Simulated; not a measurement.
**A computed series for LaFeO3: pressure series**

Consider LaFeO3 (space group R-3, No. 148; ferromagnetic, with unequal moments of 3.17 and 1.69 μB on the two Fe sites; a cell from a computed database, its experimental status unchecked).

```xyz
10
Lattice="5.3799 0.0000 0.0000 2.6249 4.6962 0.0000 2.6250 1.5406 4.4364" Properties=species:S:1:pos:R:3 pbc="T T T"
La     2.6529     1.5567     1.1071
La     7.9769     4.6801     3.3294
Fe     5.3149     3.1184     2.2182
Fe     0.0000     0.0000     0.0000
O      3.8087     4.0020     1.3118
O      6.8211     2.2348     3.1246
O      5.3533     1.6888     0.8670
O      5.2765     4.5480     3.5694
O      4.0871     2.0808     3.3526
O      6.5427     4.1559     1.0839
```

Cell and atoms are relaxed at each pressure.

Method: DFT with PBEsol, PAW potentials and a 420 eV plane-wave cutoff, without spin-orbit coupling.

Notes on the quantities. enthalpy: H = E + PV relative to the base's energy.

| change | enthalpy | largest site moment | density |
|---|---|---|---|
| base | – | 3.17 μB | 7.19 g/cm³ |
| pressure 0.3 GPa | +0.02 eV/atom | 3.17 μB | ___ |
| pressure 0.7 GPa | +0.05 eV/atom | 3.16 μB | 7.22 g/cm³ |
| pressure 1.5 GPa | +0.10 eV/atom | 3.15 μB | 7.25 g/cm³ |

Task: Complete the table.

Result: 
- pressure 0.3 GPa, density: 7.20 g/cm³

Load acts through the strain it causes; cell and atoms are relaxed under it. Whether these cells are dynamically stable was not tested. No Hubbard U is applied, and only this ferromagnetic state with reduced Fe moments was run. Real LaFeO3 is an orthorhombic antiferromagnet with high-spin Fe³⁺, which takes up more room, so the moments and densities here aren't those of the real material.
